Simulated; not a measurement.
```xyz
24
Lattice="6.5314 0.0000 0.0000 -3.2657 5.6564 0.0000 0.0000 0.0000 29.3400" Properties=species:S:1:pos:R:3 pbc="T T T"
Se    -1.0880     5.6577     8.8947
Se     2.1780     3.7697     8.8947
Se    -1.0900     1.8853     8.8947
Ga     1.0865     1.8857    10.0753
Ga     1.0894     5.6545    10.0753
Ga    -2.1759     3.7726    10.0753
Ga     1.0861     1.8856    12.5207
Ga     1.0896     5.6541    12.5207
Ga    -2.1757     3.7730    12.5207
Se    -1.0859     5.6619    13.7000
Se     2.1805     3.7658    13.7000
Se    -1.0947     1.8850    13.7000
Se     1.6272     4.7238    17.0952
Se     3.2657     1.8855    17.0840
Se    -1.6389     4.7036    17.0952
Se     0.0117     1.8853    17.0952
Mo     3.2593     3.7692    18.7714
Mo     4.9003     0.9491    18.7714
Mo     0.0000     3.7709    18.7736
Mo     1.6375     0.9380    18.7714
Se     1.6309     4.7185    20.4527
Se     3.2657     1.8855    20.4526
Se    -1.6361     4.7095    20.4527
Se     0.0052     1.8847    20.4527
```

Computed with PBE+D3(BJ) (plane waves to 420 eV, PAW). No spin–orbit coupling; the runs are not spin-polarised; PBE gaps are too small against experiment. Its k-point mesh 6×6×1, Fermi–Dirac width 0.01 eV. A dipole correction is on.

Task: Name the layers and their stacking, and give its binding, gap and band alignment.

Result: MoSe2 (2×2) on GaSe (√3×√3), twisted by 210.0° (MoSe2 trigonal-prismatic (1H); layers strained to one cell).
- step of the vacuum level across the stack (top less bottom) = +0.01 eV
- in-plane strain of MoSe2 against the same sheet relaxed alone = -0.5 %
- interaction energy of the frozen layers = -21.0 meV/Å²
- interaction energy without the D3 term at this geometry = +4.2 meV/Å²
- PBE gap over the mesh and listed points off it = 1.51 eV
- valence and conduction edges under the vacuum level of the lower face = 5.25 and 3.74 eV
- valence and conduction offsets, upper less lower, from the shift of the potential inside the sheets = +0.61 and +0.12 eV
- pair of offsets from the separate layers' vacuum levels = +0.58 and +0.09 eV
- alignment = type II (staggered) by these offsets alone. The stack's own band edges don't bear it out: both lie at K, as in MoSe2 alone, whereas the conduction edge of GaSe alone lies at Γ
